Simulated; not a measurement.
## Li2O2 (P6₃/mmc, No. 194)

Method: r²SCAN+rVV10 (plane waves, PAW).

Settings: plane-wave cutoff 560 eV, 12×12×6 k mesh (along the axes of the cell as run), Fermi–Dirac smearing 0.01 eV, scalar-relativistic PAW data made under PBE.

Cell: relaxed at this level.

```yaml
band_gap: 2.81 eV (on the SCF k mesh)
lattice_constant_a: 3.101 Å
lattice_parameter_c: 7.562 Å
```

Note: the relaxation could not lower the start's symmetry, so the cell can be a saddle point above a distorted one.

Computed values are for the static lattice.

Computing time: around 2.3 core-minutes (rough).
